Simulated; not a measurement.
## fcc Pb (1 1 0) on antifluorite Mg2Si (1 1 0) (film strained to the substrate, started from cuts of the bulks and a machine-learned relaxation; slabs Mg24Si12 and Pb18, which can lie off the formulas)

A periodic stack without vacuum, fcc Pb (1 1 0) on antifluorite Mg2Si (1 1 0) (film strained to the substrate, started from cuts of the bulks and a machine-learned relaxation; slabs Mg24Si12 and Pb18, which can lie off the formulas): substrate slab Mg24Si12, film Pb18, surface cells [[0, 2], [-1, 0]] and [[-1, 2], [-1, -1]], film strained by +3.1 and +3.1 %, outermost planes MgSi/MgSi and Pb/Pb as cut, which need not be the usual terminations and can put a slab off its formula.

The start was prepared with a machine-learned potential, and the result is one local minimum, with the in-plane cell held and forces under 0.04 eV/Å; the film can end far from its bulk form.

Level of theory: PBE (plane waves to 420 eV, PAW). Scalar-relativistic, without spin–orbit coupling; the runs are not spin-polarised. Its k-point mesh 3×4×1, Fermi–Dirac width 0.05 eV.

- interface area = 57.3 Å²
- period = 24.34 Å
- heights between the nearest atoms of the two slabs at the two interfaces = 2.27 and 1.94 Å
- Mg–Pb contacts across the interfaces within 1.22 times the sum of covalent radii = 11, mean 3.25 Å
- Pb–Si contacts across the interfaces within 1.22 times the sum of covalent radii = 5, mean 2.94 Å
- hole barrier (PBE) = 0.13 eV
- electron barrier (PBE) = 0.09 eV

```
CELL_PARAMETERS angstrom
      8.99903     0.00020    -0.02365
     -0.00007     6.36303     0.05225
      3.31978    -2.98609    24.30878
ATOMIC_POSITIONS crystal
  Mg 0.85494 0.86486 0.13420
  Mg 0.35748 0.87048 0.13541
  Mg 0.13559 0.81475 0.04401
  Mg 0.63861 0.82880 0.03886
  Mg 0.15385 0.32222 0.03950
  Mg 0.62962 0.33148 0.04275
  Mg 0.85713 0.36341 0.13303
  Mg 0.35708 0.36365 0.13579
  Mg 0.28964 0.94751 0.31951
  Mg 0.78837 0.94562 0.31864
  Mg 0.57327 0.90448 0.22623
  Mg 0.07261 0.90499 0.22621
  Mg 0.57439 0.40533 0.22621
  Mg 0.07164 0.40562 0.22624
  Mg 0.28913 0.44423 0.31895
  Mg 0.78923 0.44541 0.31940
  Mg 0.72225 0.03070 0.50800
  Mg 0.22023 0.04594 0.49534
  Mg 0.00143 0.98309 0.40997
  Mg 0.50907 0.98788 0.41139
  Mg 0.00752 0.48771 0.41116
  Mg 0.50483 0.48633 0.41087
  Mg 0.72376 0.51710 0.50338
  Mg 0.22579 0.53356 0.50802
  Si 0.60872 0.11312 0.13319
  Si 0.10611 0.11577 0.13333
  Si 0.88731 0.57420 0.04120
  Si 0.38618 0.58119 0.04716
  Si 0.03897 0.19509 0.31835
  Si 0.53949 0.19573 0.31804
  Si 0.32233 0.65554 0.22752
  Si 0.82298 0.65536 0.22645
  Si 0.47431 0.28012 0.50238
  Si 0.97304 0.27632 0.50017
  Si 0.75422 0.73660 0.41261
  Si 0.25598 0.73486 0.41217
  Pb 0.97500 0.92048 0.67212
  Pb 0.30839 0.60999 0.65051
  Pb 0.63544 0.30219 0.66335
  Pb 0.98913 0.38958 0.61485
  Pb 0.35942 0.08325 0.60132
  Pb 0.66823 0.78175 0.61614
  Pb 0.56844 0.36053 0.79652
  Pb 0.89365 0.06898 0.81569
  Pb 0.23842 0.77716 0.79421
  Pb 0.61236 0.84558 0.75040
  Pb 0.92283 0.54212 0.76200
  Pb 0.24338 0.22961 0.73669
  Pb 0.24373 0.89667 0.92724
  Pb 0.50972 0.53146 0.93375
  Pb 0.92201 0.18925 0.95904
  Pb 0.21498 0.34267 0.87254
  Pb 0.60157 0.02994 0.91742
  Pb 0.89348 0.66007 0.92125
```
